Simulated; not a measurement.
Structures of equal composition on the (0001) surface of 4H silicon carbide (Si plane on top): (√3x√3)R30° C adatom at H3; (√3x√3)R30° C adatom at T4. The slabs share one bottom face, and each structure is named by its start. These are constructed structures in small cells; real faces may alloy, dewet or reconstruct in larger ones, and not all known structures of the face are among them. Slabs of about 10 Å with all that they carry, Fermi-Dirac smearing of 0.025 eV. Bottom of the slabs: H caps. Relaxed from the named starts with such symmetry as they have, on meshes of like density; energies extrapolated to zero smearing; no spin-orbit coupling, no U. Spin-polarised runs, if any, are marked in brackets, and their order is one that fits the cell; the others ran without spin. Where a second, spin-polarised start was run, the lower counts.

Host crystal: 4H silicon carbide, with a band gap (PBE, scalar-relativistic without spin-orbit coupling).

Method: PBE (plane waves to 420 eV, PAW).

Problem. Put the candidates in order of energy per 1x1 cell, lowest first, for PBE.

Solution. (√3x√3)R30° C adatom at H3 (0.000 eV [spin, 1.0 μB a cell], gap 0.77 eV on the mesh), (√3x√3)R30° C adatom at T4 (0.036 eV [spin, 0.7 μB a cell], no gap over 0.04 eV on the mesh)
